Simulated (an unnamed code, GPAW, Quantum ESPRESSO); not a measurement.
**Code comparison for ZrRh3 (Pm-3m, 4 atoms in the cell)**

Relaxation of cell and atoms.

```
CELL_PARAMETERS angstrom
      3.93411     0.00000     0.00000
      0.00000     3.93411     0.00000
      0.00000     0.00000     3.93411
ATOMIC_POSITIONS crystal
  Zr 0.00000 0.00000 0.00000
  Rh 0.50000 0.50000 0.00000
  Rh 0.00000 0.50000 0.50000
  Rh 0.50000 0.00000 0.50000
```

Shared settings, as the unnamed code writes them: kpoints.mp_grid.grid = 6 6 6; scf.occupations.method = fermi_dirac; scf.occupations.width = 0.05 eV. Potentials and cutoffs stand in the table.

```csv
code,model,final volume (Å³/atom),cutoff
Quantum ESPRESSO,"LDA (PZ), GBRV 1.5 ultrasoft (LDA) pseudopotentials",14.53,40 Ry
unnamed code,"LDA (PW92), PAW files made with PBE",14.56,default
GPAW,"LDA (Perdew-Wang 92), GPAW PAW datasets LDA (gpaw-data 1.0.1)",14.56,600 eV
```

On the unnamed code's run: spin polarisation is off.

The spread over the programs that give each value: final volume within 0.03 Å³/atom.

The same LDA comes in different parametrisations, which differ slightly. The programs treat the finite-basis stress differently while the cell relaxes: the unnamed code adds an estimate of it. The final cells also keep some stress, about 0.5 GPa in GPAW and 0.8 GPa in Quantum ESPRESSO, against almost none in the unnamed code. That alone can shift the volumes by about as much as they differ here, so their order says nothing about the programs or functionals.

The starting cell comes from a database of computed structures (which also holds hypothetical and non-ambient phases and stackings), without a prior relaxation at this level.

Left out of this page: SIESTA (failed or unconverged).

Keys are those of the unnamed code.
